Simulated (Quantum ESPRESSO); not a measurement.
A working Quantum ESPRESSO input for C (P-1, 2 atoms in the cell) (DFT, PBEsol, plane waves, PSlibrary ultrasoft (PBE) pseudopotentials):

```fortran
&CONTROL
   calculation = 'scf',
   prefix = 'C',
   outdir = './out',
   pseudo_dir = './',
   tprnfor = .true.,
   tstress = .true.,
/
&SYSTEM
   ibrav = 0,
   nat = 2,
   ntyp = 1,
   ecutwfc = 45,
   ecutrho = 360,
   occupations = 'smearing',
   smearing = 'mp',
   degauss = 0.0073499,
   input_dft = 'pbesol',
/
&ELECTRONS
   conv_thr = 1e-10,
/
ATOMIC_SPECIES
C     12.0110  C.pbe-n-rrkjus_psl.1.0.0.UPF
CELL_PARAMETERS {angstrom}
   2.18163300     0.00000000     0.00000000
  -1.09081600     1.88934900     0.00000000
   0.00000000     0.00000000     3.54208500
ATOMIC_POSITIONS {crystal}
C     0.32538900    0.68826200    0.25980600
C     0.67461100    0.31173800    0.74019400
K_POINTS {automatic}
14 14 8  0 0 0
```

The run converged in 7 iterations: free energy E − TS -327.8006 eV; Fermi level (on the code's own zero) 10.22 eV; pressure -13.94 GPa; largest force (vector length) 0.722 eV/Å. Each of these slips is then made, one at a time:

(1)
```diff
-14 14 8  0 0 0
+14 14 8
```

(2)
```diff
-CELL_PARAMETERS {angstrom}
-   2.18163300     0.00000000     0.00000000
-  -1.09081600     1.88934900     0.00000000
-   0.00000000     0.00000000     3.54208500
```

**Question.** Predict the outcome of each change.

**Answer.** 
(1) An automatic mesh without its three shifts. The program stopped before any SCF iteration.
```
Error in routine card_kpoints (1):
end of file while reading automatic k points
```

(2) No cell vectors for a free lattice. The program stopped before any SCF iteration.
```
Error in routine cell_base_init (1):
ibrav=0: must read cell parameters
```

The starting cell was generated: these elements placed on a structure prototype, without a prior relaxation; it need not be a known phase or ordering of this composition. Its atoms were displaced at random from the sites of space group no. 194. In the base run, with a pressure of about -14 GPa the cell is away from its equilibrium volume at this level.

Left out of this page: 3 runs of the series outside the window shown, repeating another row's setting, or not comparable; 1 run of the series held back from this collection.
